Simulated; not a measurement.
# CaCl2 (P4₂/mnm, No. 136, 6 atoms in the cell; start mp-22904; rutile type, the measured high-temperature phase; at room temperature CaCl2 is orthorhombic, Pnnm): properties by level of theory

```
level (code)         lattice parameter a (Å)  c axis length (Å)
-------------------  -----------------------  -----------------
LDA                             [?]                [?]
PBE                             [?]              4.195
PBEsol                        6.347                [?]
PBE-D3(BJ)                      [?]                [?]
PBE-D4                          [?]                [?]
```

Q: Fill in the missing entries.

A: 
- LDA, lattice parameter a (Å): 6.238
- LDA, c axis length (Å): 4.067
- PBE, lattice parameter a (Å): 6.457
- PBEsol, c axis length (Å): 4.131
- PBE-D3(BJ), lattice parameter a (Å): 6.360
- PBE-D3(BJ), c axis length (Å): 4.158
- PBE-D4, lattice parameter a (Å): 6.366
- PBE-D4, c axis length (Å): 4.163

Caveats: the relaxation could not lower the start's symmetry, so the cell can be a saddle point above a distorted one (LDA, PBE, PBEsol, PBE-D3(BJ), PBE-D4). The program's density-functional and Hartree–Fock values are scalar-relativistic unless marked +SOC, with PAW data made under PBE.

The computed numbers hold no vibrational or temperature effects.

A start named mp-… is a Materials Project structure, which need not be a measured phase.
